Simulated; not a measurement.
**Pulling apart fcc Ag on a (111) plane**

A periodic column of 6 atoms of fcc Ag on a (111) plane, 14.4 Å high with a cross-section of 7.45 Å², is opened rigidly by δ between two planes (Ag and Ag) that lie 2.40 Å apart in the crystal; no atom relaxes. E is the energy per area over the closed crystal. It reaches 1.48 J/m² at δ = 3.5 Å and 1.489 J/m² at 7 Å, which is taken as W, the work of separation into unrelaxed faces. Rose's binding relation, made for metals, has E = W·[1 - (1 + t)·exp(-t)] with t = δ/λ, so each row gives a t, and t should be a line through zero in δ. At large t a small error in W moves t much: 1 % in W is about 0.05 at t = 3. Calculation: PBE (plane waves to 420 eV, PAW). All rows share a 16×16×3 k mesh and Fermi-Dirac smearing of 0.1 eV (energies taken to zero smearing), without spin polarisation or spin-orbit coupling.

| δ (Å) | t | E (J/m²) |
|---|---|---|
| 0.30 | 0.61 | 0.187 |
| 0.45 | 0.91 | 0.342 |
| 0.60 | 1.20 | 0.502 |
| 0.80 | 1.59 | 0.701 |
| 1.00 | 1.97 | 0.871 |
| 1.70 | ? | ? |

Problem. Using a straight line, estimate the missing t at δ = 1.70 from the other rows, showing the fit.

Solution. With u = δ - 0.63, the rows have u = -0.33000, -0.18000, -0.03000, 0.17000, 0.37000. Means: u 0, t 1.256. About the means, the sum of products is 0.59810 and the sum of squares of u is 0.30800; the slope is their ratio. Least squares gives t = 1.256 + 1.942·u. Residuals (row less fit): -0.005, 0.004, 0.002, 0.004, -0.005; standard error 0.005 (degrees of freedom: 3). The slope gives λ = 0.51 Å, and the line's value at δ = 0 is 0.03, where the relation has zero. The relation's largest opening stress is W/(e·λ) = 1.489/(2.718 × 0.51) × 10 = 11 GPa; the steepest step between computed openings has 11 GPa. At the withheld row, u = 1.07000, so t = 1.256 + 1.942 × 1.07000 = 3.334. The calculation gives 3.30, 0.034 below the prediction (1.3 % of the range of t in the table). The row lies outside the fitted rows, so this is an extrapolation.

 Openings of 0.15, 1.3, 2.2 and 2.8 Å were run too and aren't shown. Only series are tabulated where E rises all the way to W of 0.6 J/m² or more and the shown t lie near a line through zero, so the table doesn't show how often the relation holds.

In energy, the predicted t means E = 1.489 × [1 - (1 + 3.33)·exp(-3.33)] = 1.26 J/m², against 1.25 J/m² from the run.

Each row is one calculation, so residuals can be the form's limits or numerical noise.
